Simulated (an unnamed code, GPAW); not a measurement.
A GPAW input for a self-consistent single point of KTlSe2 (I4/mcm, 8 atoms in the cell) (DFT LDA (Perdew-Wang 92), plane waves, GPAW PAW datasets LDA (gpaw-data 1.0.1)):

```python
from ase import Atoms
from ase.units import GPa
from gpaw import GPAW

atoms = Atoms(['K', 'K', 'Tl', 'Tl', 'Se', 'Se', 'Se', 'Se'],
              cell=[[-4.067915, 4.067915, 3.566235],
                    [4.067915, -4.067915, 3.566235],
                    [4.067915, 4.067915, -3.566235]],
              positions=[[0.000000, 0.000000, 1.783117],
                         [-0.000000, 0.000000, 5.349353],
                         [-0.000000, 4.067915, 1.783117],
                         [4.067915, 0.000000, 1.783117],
                         [1.435160, 5.503075, 0.000000],
                         [2.632755, -1.435160, 3.566235],
                         [2.632755, 1.435160, 0.000000],
                         [1.435160, 2.632755, 3.566235]],
              pbc=True)

calc = GPAW(mode={'name': 'pw', 'ecut': 600},
            xc='LDA',
            kpts=(3, 3, 3),
            occupations={'name': 'fermi-dirac', 'width': 0.0},
            nbands=-6,
            convergence={'bands': -4},
            symmetry={'symmorphic': False, 'tolerance': 0.0005},
            maxiter=100)

atoms.calc = calc

energy = atoms.get_potential_energy()
print('Energy (eV):', round(energy, 6))
forces = atoms.get_forces()
print('Forces (eV/Ang):')
print(forces.round(5))
stress = atoms.get_stress()
print('Stress (GPa, Voigt):', (stress / GPa).round(4))
```

Question: Give the unnamed-code input for the same structure, mesh, smearing and functional.

Answer: One input that does it (others would too):

Unnamed-code input:
```yaml
crystal:
  lattice:
    - [-4.06791500, 4.06791500, 3.56623500]
    - [4.06791500, -4.06791500, 3.56623500]
    - [4.06791500, 4.06791500, -3.56623500]
  atoms:
    - { symbol: K, position: [0.25000000, 0.25000000, 0.00000000] }
    - { symbol: K, position: [0.75000000, 0.75000000, 0.00000000] }
    - { symbol: Tl, position: [0.75000000, 0.25000000, 0.50000000] }
    - { symbol: Tl, position: [0.25000000, 0.75000000, 0.50000000] }
    - { symbol: Se, position: [0.67640000, 0.17640000, 0.85280000] }
    - { symbol: Se, position: [0.32360000, 0.82360000, 0.14720000] }
    - { symbol: Se, position: [0.17640000, 0.32360000, 0.50000000] }
    - { symbol: Se, position: [0.82360000, 0.67640000, 0.50000000] }
basis:
  ecutwfc: 420.0
kpoints:
  mp_grid: { grid: [3, 3, 3] }
hamiltonian:
  xc: lda
  pseudopotentials: { paw: { folder: ./paw }, kind: paw }
scf:
  occupations: { method: fixed }
output:
  forces: true
  eigenvalues: true
  stress: true
```

Basis settings and potentials, where a program has them, do not carry over. This input uses DFT, LDA (PW92), plane waves, PAW files made with PBE. LDA parametrisations can differ slightly between programs.

The starting cell comes from a database of computed structures (which also holds hypothetical and non-ambient phases and stackings), without a prior relaxation at this level.
